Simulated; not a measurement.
An unnamed-code run: Ni with a change (Ni → Bi); plane-wave PAW DFT at the r2SCAN level (unnamed code, 500 eV), no spin-orbit coupling.

Input:

Unnamed-code input:
```yaml
crystal:
  lattice:
    - [0, 2.5022134766, 2.5022134766]
    - [2.5022134766, 0, 2.5022134766]
    - [2.5022134766, 2.5022134766, 0]
  atoms:
    - { symbol: Bi, position: [0, 0, 0] }
basis: { ecutwfc: 500, ecutrho_ratio: 4, xc_grid: 4, fft_grid_basis: typed }
kpoints: { mp_grid: { grid: [16, 16, 16] } }
hamiltonian:
  xc: r2scan
  dispersion: none
  pseudopotentials: { kind: paw }
scf: { occupations: { method: fermi_dirac, width: 0.05 }, convergence: { dr2_threshold: 0.0000000001 } }
output: { forces: true, stress: true }
checkpoint: { write: state.ck, write_every: 1000 }
```

Output:

```
WARN dft: RAYON_NUM_THREADS=1 ignored (pool sized by the plan → 1); use --threads N
Pseudopotentials: kind: paw
Pseudopotential: Bi, paw, valence charge 15
Functional definition: r2SCAN
Crystal: 1 atoms, lattice volume = 31.333 Å³
Basis set: ecut = 500 eV, 821 PW (Γ), exchange–correlation on 108×108×108 points (64 copies of the dense FFT grid, shifted against one another)
Bands: 12, of which v1, the nominal top of the filled ones, is band 8 counted from 1 (7 counted from 0)
Symmetry: 48 space group operations
Space group: Fm-3m (ITA 225), of the structure as read, at distance tolerance 3.2e-5 Å
k-points: 145 of 4096
PAW frozen core: Bi, regenerated for the run's functional
Initial density: superposition of atomic densities (neutral atoms: chi_scale 0, normalization atom), corrected by the library's trained network
Initial wavefunctions: pseudopotential atomic-orbital guess
Eigensolver: davidson
Functional: x = r2scan, c = r2scan; τ floored in thin density (d = 2e-4 eV/Å³)
SCF iter   1: F=—  HF=-12410.748925 eV  |F-HF|=—  |Δ(HF+E_count)|=         —  Δρ=3.38e-3  dr2=2.45e-3  dr2_τ=2.35e-4  ethr=1.77e-3  ⟨swp⟩=5.8  Hψ=10890  notcnv=0
all-band conjugate gradients solve this SCF's bands
preconditioner: auto → none
SCF iter   2: F=—  HF=-12410.752128 eV  |F-HF|=—  |Δ(HF+E_count)|=   3.20e-3  Δρ=1.71e-3  dr2=8.00e-4  dr2_τ=4.25e-5  ethr=1.64e-5  ⟨swp⟩=2.5  Hψ=4509  notcnv=0  defer=57
SCF iter   3: F=—  HF=-12410.752644 eV  |F-HF|=—  |Δ(HF+E_count)|=   5.16e-4  Δρ=2.63e-4  dr2=2.39e-5  dr2_τ=1.21e-6  ethr=5.33e-6  ⟨swp⟩=2.8  Hψ=2935  notcnv=0  defer=57
SCF iter   4: F=—  HF=-12410.752681 eV  |F-HF|=—  |Δ(HF+E_count)|=   3.71e-5  Δρ=5.22e-5  dr2=1.15e-6  dr2_τ=4.37e-8  ethr=1.59e-7  ⟨swp⟩=2.0  Hψ=2038  notcnv=0  defer=57
SCF iter   5: F=—  HF=-12410.752682 eV  |F-HF|=—  |Δ(HF+E_count)|=   8.95e-7  Δρ=1.61e-5  dr2=4.54e-8  dr2_τ=2.52e-9  ethr=7.69e-9  ⟨swp⟩=2.4  Hψ=2317  notcnv=0  defer=57
SCF iter   6: F=—  HF=-12410.752682 eV  |F-HF|=—  |Δ(HF+E_count)|=   5.91e-8  Δρ=2.93e-6  dr2=1.54e-9  dr2_τ=6.39e-11  ethr=3.03e-10  ⟨swp⟩=2.0  Hψ=2732  notcnv=0  defer=57
SCF iter   7: F=-12410.752682 eV  HF=-12410.752682 eV  |F-HF|=3.09e-11  |Δ(HF+E_count)|=  3.57e-10  Δρ=5.17e-7  dr2=4.98e-11  dr2_τ=1.38e-12  ethr=1.00e-12  ⟨swp⟩=5.7  Hψ=6575  notcnv=0
SCF 1 converged in 7 iterations: F = -12410.752682 eV  dr2 = 4.98e-11
SCF converged after 7 iterations
Free energy (F): -12410.752682 eV
Harris-Foulkes:  -12410.752682 eV  (|F-HF|=3.09e-11)
Internal energy: -12410.745524 eV  (E = F + TS)
E sigma→0 (E₀):  -12410.749103 eV
Entropy (-TS):   -0.007159 eV (-7.159 meV/atom)
Fermi energy:    11.687456 eV
--- Per-component energies (eV) ---
  E_band       = -94.014069
  E_kinetic    = 300.781510
  E_local      = -1405.703587  (includes V_loc(G=0)·N_el)
  E_nonlocal   = 561.322101
  E_hartree    = 445.348183
  E_xc         = -140.667535
  E_vxc        = -156.393829  (∫ρ·V_xc dr)
  E_paw        = -10688.556781  (= ΣΔE_a)
  E_vpaw       = -295.645151  (= ΣTr[D̂ρ^β])
  E_aug_tail   = -0.000270  (compensation charges beyond the density's cutoff)
  E_vtau       = 10.928822  (kinetic-family band-sum trace: ∫τ·v_τ [+ j·A + Jᵃ·Aᵃ] dr)
  E_ewald      = -1484.144692
  E_core_change = 0.875547  (= ΣΔE_core)
  E_smearing   = -0.007159  (= −TS)
  E_closure    = 0.000000  (closes the sum)
  Σ components = -12410.752682   (vs F -12410.752682, Δ=0.00e0)
  [band-id]    e_kinetic+e_local+e_nonlocal+2·e_hartree+e_vxc+e_vpaw+e_augmentation_tail+e_vtau = -94.014039   (vs E_band -94.014069, Δ=2.99e-5)
--- Forces (eV/Å), atoms counted from 1 ---
  atom   1  Bi    -0.00000000     0.00000000     0.00000000
  max |Σ_I F_I| component: 1.23e-31 eV/Å
--- Stress (GPa, compression-positive) ---
        0.000291      -0.000000       0.000000
       -0.000000       0.000291       0.000000
        0.000000      -0.000000       0.000291
  P = ⅓ Tr σ = 0.0003 GPa (0.003 kbar)
  The stress holds the Pulay correction. Without it, at fixed plane waves, as pw.x and ABINIT print it: P = -0.0265 GPa
  The stress includes an estimate of the error left by incomplete SCF convergence (largest component -0.0002 GPa).
--- Band table ---
  band table: none
```

Relaxations started from symmetric cells, and stability against distortions was not tested. The cell is Ni, after this change: Ni → Bi; the result is a hypothetical phase, not in the database extracts checked.
